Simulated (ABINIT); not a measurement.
A user runs ABINIT on As₂Pt (Pa-3, 12 atoms in the cell) and asks whether the run is sound. The aim is a self-consistent single point with DFT, PBE, plane waves, PAW (JTH v2.0 PBE PAW).

Cell that was meant: a = 6.0084 Å, b = 6.0084 Å, c = 6.0084 Å, α = 90.00°, β = 90.00°, γ = 90.00°.

Part of the input:

```
tsmear 0.00367493
nband 99
kptopt 1
ngkpt 1 1 1
nshiftk 1
shiftk 0 0 0
nstep 80
```

Output (repeated stretches shortened):

```
 Symmetries : space group Pa -3 (#205); Bravais cP (primitive cubic)

 -outvars: echo values of preprocessed input variables --------
   [... lines left out ...]

 Coarse grid specifications (used for wave-functions):

 getcut: wavevector=  0.0000  0.0000  0.0000  ngfft=  48  48  48
         ecut(hartree)=     21.000   => boxcut(ratio)=   2.04933

 Fine grid specifications (used for densities):

 getcut: wavevector=  0.0000  0.0000  0.0000  ngfft=  72  72  72
         ecut(hartree)=     42.000   => boxcut(ratio)=   2.17365

   5.04081462E+04                                ecore*ucvol(ha*bohr**3)

_setup2: Arith. and geom. avg. npw (full set) are    6763.000    6763.000
--- !BeginCycle
solver: {iscf: 17, nstep: 80, nline: 4, wfoptalg: 10, }
tolerances: {tolvrs: 1.00E-11, }
...

     iter   Etot(hartree)      deltaE(h)  residm     nres2
 ETOT  1  -1012.9079030540    -1.013E+03 4.662E-01 7.150E+01
 ETOT  2  -1019.9047895250    -6.997E+00 1.820E-02 7.740E+01
 ETOT  3  -1019.4989960541     4.058E-01 4.348E-03 6.592E+00
 ETOT  4  -1019.5431836735    -4.419E-02 7.133E-04 3.606E+00
 ETOT  5  -1019.5377630782     5.421E-03 3.950E-04 1.538E+00
   [... 16 lines left out ...]
 ETOT 22  -1019.5349965527    -3.411E-13 2.460E-05 2.398E-10
 ETOT 23  -1019.5349965527     1.637E-11 2.699E-05 1.671E-11
 ETOT 24  -1019.5349965527    -2.478E-11 1.369E-05 1.687E-11
 ETOT 25  -1019.5349965527     2.069E-11 1.475E-05 4.647E-12
 At SCF step   25       nres2   =  4.65E-12 < tolvrs=  1.00E-11 =>converged.

 Cartesian components of stress tensor (hartree/bohr^3)
  sigma(1 1)=  8.41043993E-05  sigma(3 2)=  0.00000000E+00
  sigma(2 2)=  8.41043993E-05  sigma(3 1)=  0.00000000E+00
  sigma(3 3)=  8.41043993E-05  sigma(2 1)=  0.00000000E+00

 ----iterations are completed or convergence reached----

 reduced coordinates (array xred) for   12 atoms
       0.384090000000      0.384090000000      0.384090000000
       0.615910000000      0.615910000000      0.615910000000
       0.115910000000      0.615910000000      0.884090000000
       0.884090000000      0.384090000000      0.115910000000
       0.884090000000      0.115910000000      0.615910000000
   [... lines left out ...]
 Fermi (or HOMO) energy (hartree) =   0.26604   Average Vxc (hartree)=  -0.39828
 Fermi (or HOMO) energy (eV) =   7.23930   Average Vxc (eV)= -10.83769
   [... lines left out ...]
total_energy        : -1.01953499262455E+03
total_energy_eV     : -2.77429580430090E+04
...

-Cartesian components of stress tensor (GPa)         [Pressure= -2.4744E+00 GPa]
- sigma(1 1)=  2.47443644E+00  sigma(3 2)=  0.00000000E+00
- sigma(2 2)=  2.47443644E+00  sigma(3 1)=  0.00000000E+00
- sigma(3 3)=  2.47443644E+00  sigma(2 1)=  0.00000000E+00

 Calculation completed.
```

Q: Can these results be used? Check the input.

A: The run is not sound. The fault is a single k-point for a small cell. One k-point cannot sample how the bands vary across the Brillouin zone of a small cell. To fix it, use a converged k-point mesh. The run converged in 25 iterations without an error; against the sound input the free energy drops by 610 meV/atom, the pressure goes from 3.97 to -2.47 GPa and the largest force goes from 0.093 to 4.229 eV/Å.

An input that runs soundly differs in these lines (not the only fix; some lines may just follow from the change or write a value another way):
```diff
-ngkpt 1 1 1
+ngkpt 3 3 3
```

With that input, the run converged in 25 iterations: free energy E − TS -27735.64 eV; Fermi level (on the code's own zero) 7.82 eV; pressure 3.97 GPa; largest force (vector length) 0.093 eV/Å (DFT, PBE, plane waves, PAW (JTH v2.0 PBE PAW)).

On the sound input: the starting cell comes from a database of computed structures (which also holds hypothetical and non-ambient phases and stackings), without a prior relaxation at this level. Spin polarisation is off. With a pressure of about 4 GPa the cell is away from its equilibrium volume at this level. As₂Pt (sperrylite) is known as a semiconductor, and this mesh is still coarse, so check a denser one before relying on the values (it stands for a supercell whose shortest vector is 18 Å).
